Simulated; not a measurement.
This input is the reference run, BaTiO3 in the cubic perovskite structure (space group Pm-3m, No. 221), computed with plane-wave PAW DFT at the PBE level (420 eV), no spin-orbit coupling:

Input:
```yaml
crystal:
  lattice:
    - [4.0192371848, 0, 0]
    - [0, 4.0192371848, 0]
    - [0, 0, 4.0192371848]
  atoms:
    - { symbol: Ba, position: [0, 0, 0] }
    - { symbol: Ti, position: [0.5, 0.5, 0.5] }
    - { symbol: O, position: [0, 0.5, 0.5] }
    - { symbol: O, position: [0.5, 0.5, 0] }
    - { symbol: O, position: [0.5, 0, 0.5] }
basis: { ecutwfc: 420, ecutrho_ratio: 4, xc_grid: 2, fft_grid_basis: typed }
kpoints: { mp_grid: { grid: [12, 12, 12] } }
hamiltonian:
  xc: pbe
  dispersion: none
  pseudopotentials: { kind: paw }
scf: { occupations: { method: fermi_dirac, width: 0.0259 }, convergence: { dr2_threshold: 0.0000000005 } }
output: { forces: true, stress: true }
checkpoint: { write: state.ck, write_every: 1000 }
```

Question: Write the input for this change: electron doping at 1.0×10^22 cm⁻³ (0.649 per cell), with a uniform compensating background and a 300 K Fermi–Dirac width. Relax the atoms at fixed cell, to forces below 0.005 eV/Å in at most 30 steps.

Answer: 
Input:
```yaml
crystal:
  lattice:
    - [4.0192371848, 0, 0]
    - [0, 4.0192371848, 0]
    - [0, 0, 4.0192371848]
  atoms:
    - { symbol: Ba, position: [0, 0, 0] }
    - { symbol: Ti, position: [0.5, 0.5, 0.5] }
    - { symbol: O, position: [0, 0.5, 0.5] }
    - { symbol: O, position: [0.5, 0.5, 0] }
    - { symbol: O, position: [0.5, 0, 0.5] }
basis: { ecutwfc: 420, ecutrho_ratio: 4, xc_grid: 2, fft_grid_basis: typed }
kpoints: { mp_grid: { grid: [12, 12, 12] } }
hamiltonian:
  xc: pbe
  dispersion: none
  pseudopotentials: { kind: paw }
total_charge: -0.649278
scf: { occupations: { method: fermi_dirac, width: 0.0259 }, convergence: { dr2_threshold: 0.0000000005 } }
relax: { f_tol: 0.005, max_steps: 30 }
output: { forces: true, stress: true }
checkpoint: { write: state.ck, write_every: 1000 }
```
This is the input that was run.

Carriers are added with a uniform compensating background; total energy and stress of such cells depend on the potential's zero and are not compared; many-body gap narrowing is missing at this level. Stability against distortions was not tested. The final runs are not spin-polarised. Many cubic perovskites are stable only at high temperature; tilts and polar distortions were not tested. This is not the structure that BaTiO3 has at room temperature and ambient pressure.
